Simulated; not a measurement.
# MoTe2: response to strain

Base system: MoTe₂ in the 2H-MoS2 type structure (space group P6_3/mmc, No. 194; layered, stacked along the Cartesian z axis).

```
MoTe2
1.0
    3.49670     0.00000     0.00000
   -1.74835     3.02823     0.00000
    0.00000     0.00000    13.69730
Mo Te
2 4
Direct
  0.33333   0.66667   0.75000
  0.66667   0.33333   0.25000
  0.33333   0.66667   0.11734
  0.66667   0.33333   0.61734
  0.66667   0.33333   0.88266
  0.33333   0.66667   0.38266
```

Cartesian axes are those of the cell as printed.

Strains are applied to the cell and any free atomic positions relax.

Levels (PAW, earlier PAW set): PBE-D3(BJ) (420 eV, spin-orbit coupling left out); r2SCAN+rVV10 (500 eV, scalar-relativistic without spin-orbit coupling).

The base cell above is that of PBE-D3(BJ); each level relaxes its own structures.

```csv
case,"largest internal atomic displacement, PBE-D3(BJ)","largest internal atomic displacement, r2SCAN+rVV10"
isotropic strain −2.54 %,0.067 Å,0.070 Å
isotropic strain −1.26 %,0.034 Å,0.036 Å
isotropic strain −0.62 %,0.017 Å,0.017 Å
tensor shear ε_yz = −0.45 %,0.015 Å,0.015 Å
"strain tensor (xx, yy, zz, yz, xz, xy) = (+0.70, −1.58, +0.75, −2.79, −0.73, +1.43) %",0.168 Å,0.179 Å
"strain tensor (xx, yy, zz, yz, xz, xy) = (−1.97, −1.27, +0.41, +0.44, −1.74, −0.23) %",0.072 Å,0.076 Å
"strain tensor (xx, yy, zz, yz, xz, xy) = (−1.35, −0.07, +0.17, +0.32, −0.11, −0.92) %",0.017 Å,0.019 Å
```

The two levels differ by at most about 0.011 Å. Near ties aside, they put the cases in the same order.

Whether these cells are dynamically stable was not tested. The D3 term's C6 switches between coordination references near this geometry, which can add small steps to energies.
